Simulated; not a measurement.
Amorphous zirconia (Zr₄₀O₈₀), 120 atoms at 5.53 g/cm³, one PBE-relaxed geometry, zone centre. Methods: PBE, scalar-relativistic without spin-orbit coupling; r2SCAN, scalar-relativistic without spin-orbit coupling; HSE06, scalar-relativistic without spin-orbit coupling. Plane waves to 420 eV (r2SCAN 500 eV); exact exchange is cut at the cell's faces. At PBE the levels at the filled edge of the gap are localised (band-tail or defect states). All rungs ran without spin polarisation.

A CHGNet melt-quench gave the starting glass, which DFT then relaxed. O atoms were pushed apart under 1.9 Å during the dynamics, to hinder bonds among them. The hot cell started wider than the set density and was brought back towards it in steps. It is the lowest in DFT energy of 4 quenches. It is a model cell: composition and starting density were chosen by hand, and all elements were melted together. No dispersion term was used. Its density started from a set value of 5.47 and ended at 5.53 g/cm³. Cooling (nominally 120 K/ps over its main leg) ran many orders faster than in experiment, which tends to leave more defects and strain. A cell of this size samples the disorder only roughly. Volume and shape were free in the relaxation.

The relaxation ran on the zone centre alone. At PBE the level gap is 3.22 eV on a 2×2×2 Γ-centred mesh, and the spacing at the zone centre alone 3.26 eV.

Problem. What zone-centre spacing does r2SCAN give, roughly?

Solution. 3.69 eV (+0.44 eV against PBE).

Problem. What zone-centre spacing does HSE06 give, roughly?

Solution. 4.76 eV (+1.50 eV against PBE).

The highest filled and the lowest empty state spread over these numbers of atoms (participation numbers): PBE: 8.4 and 20.6; r2SCAN: 8.4 and 18.1; HSE06: 8.2 and 22.5.
